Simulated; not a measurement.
Start of a relaxation of (In,Rh)2O3 alloy cell In5Rh7O18 (corundum start), prepared with a machine-learned potential:

```yaml
crystal:
  lattice:
    - [5.38978, 0.00000, 0.00000]
    - [-2.69489, 4.66769, 0.00000]
    - [0.00000, 0.00000, 14.10247]
  atoms:
    - { symbol: Rh, position: [0.00000, 0.00000, 0.85519] }
    - { symbol: Rh, position: [0.66667, 0.33333, 0.17567] }
    - { symbol: In, position: [0.33333, 0.66667, 0.51603] }
    - { symbol: In, position: [0.00000, 0.00000, 0.35002] }
    - { symbol: Rh, position: [0.66667, 0.33333, 0.68507] }
    - { symbol: Rh, position: [0.33333, 0.66667, 0.02445] }
    - { symbol: Rh, position: [0.00000, 0.00000, 0.15385] }
    - { symbol: Rh, position: [0.66667, 0.33333, 0.47720] }
    - { symbol: In, position: [0.33333, 0.66667, 0.81474] }
    - { symbol: In, position: [0.00000, 0.00000, 0.64709] }
    - { symbol: In, position: [0.66667, 0.33333, 0.97700] }
    - { symbol: Rh, position: [0.33333, 0.66667, 0.30753] }
    - { symbol: O, position: [0.02530, 0.64705, 0.40488] }
    - { symbol: O, position: [0.71193, 0.02279, 0.75951] }
    - { symbol: O, position: [0.35142, 0.33277, 0.09087] }
    - { symbol: O, position: [0.62175, 0.97470, 0.40488] }
    - { symbol: O, position: [0.31086, 0.28807, 0.75951] }
    - { symbol: O, position: [0.98135, 0.64858, 0.09087] }
    - { symbol: O, position: [0.94906, 0.33334, 0.58164] }
    - { symbol: O, position: [0.64216, 0.69077, 0.92872] }
    - { symbol: O, position: [0.31544, 0.99980, 0.23976] }
    - { symbol: O, position: [0.66666, 0.61572, 0.58164] }
    - { symbol: O, position: [0.30923, 0.95139, 0.92872] }
    - { symbol: O, position: [0.00020, 0.31564, 0.23976] }
    - { symbol: O, position: [0.38428, 0.05094, 0.58164] }
    - { symbol: O, position: [0.04861, 0.35784, 0.92872] }
    - { symbol: O, position: [0.68436, 0.68456, 0.23976] }
    - { symbol: O, position: [0.35295, 0.37825, 0.40488] }
    - { symbol: O, position: [0.97721, 0.68914, 0.75951] }
    - { symbol: O, position: [0.66723, 0.01865, 0.09087] }
```

Computed with PBE (plane waves to 420 eV, PAW). No spin–orbit coupling. Its k-point mesh 5×5×2, Fermi–Dirac width 0.01 eV.

Held fixed: nothing of the cell; free forces relaxed under 0.03 eV/Å.

Q: What does it relax into, and how much energy is released?

A: The energy falls by 0.405 eV, and the end has space group P3, which the start had and the run cannot lower.

```yaml
crystal:
  lattice:
    - [5.36051, 0.00000, 0.00000]
    - [-2.68025, 4.64234, 0.00000]
    - [0.00000, 0.00000, 14.23834]
  atoms:
    - { symbol: Rh, position: [0.00000, 0.00000, 0.85367] }
    - { symbol: Rh, position: [0.66667, 0.33333, 0.17732] }
    - { symbol: In, position: [0.33333, 0.66667, 0.51549] }
    - { symbol: In, position: [0.00000, 0.00000, 0.35274] }
    - { symbol: Rh, position: [0.66667, 0.33333, 0.68356] }
    - { symbol: Rh, position: [0.33333, 0.66667, 0.02438] }
    - { symbol: Rh, position: [0.00000, 0.00000, 0.15349] }
    - { symbol: Rh, position: [0.66667, 0.33333, 0.48173] }
    - { symbol: In, position: [0.33333, 0.66667, 0.81473] }
    - { symbol: In, position: [0.00000, 0.00000, 0.64776] }
    - { symbol: In, position: [0.66667, 0.33333, 0.97580] }
    - { symbol: Rh, position: [0.33333, 0.66667, 0.30792] }
    - { symbol: O, position: [0.02241, 0.64654, 0.41115] }
    - { symbol: O, position: [0.71018, 0.02086, 0.75487] }
    - { symbol: O, position: [0.36139, 0.33037, 0.08750] }
    - { symbol: O, position: [0.62413, 0.97759, 0.41115] }
    - { symbol: O, position: [0.31068, 0.28982, 0.75487] }
    - { symbol: O, position: [0.96898, 0.63861, 0.08750] }
    - { symbol: O, position: [0.95133, 0.33472, 0.58311] }
    - { symbol: O, position: [0.64104, 0.69112, 0.92327] }
    - { symbol: O, position: [0.30653, 0.00157, 0.24391] }
    - { symbol: O, position: [0.66528, 0.61662, 0.58311] }
    - { symbol: O, position: [0.30888, 0.94992, 0.92327] }
    - { symbol: O, position: [0.99843, 0.30496, 0.24391] }
    - { symbol: O, position: [0.38338, 0.04867, 0.58311] }
    - { symbol: O, position: [0.05008, 0.35896, 0.92327] }
    - { symbol: O, position: [0.69504, 0.69347, 0.24391] }
    - { symbol: O, position: [0.35346, 0.37587, 0.41115] }
    - { symbol: O, position: [0.97914, 0.68932, 0.75487] }
    - { symbol: O, position: [0.66963, 0.03102, 0.08750] }
```
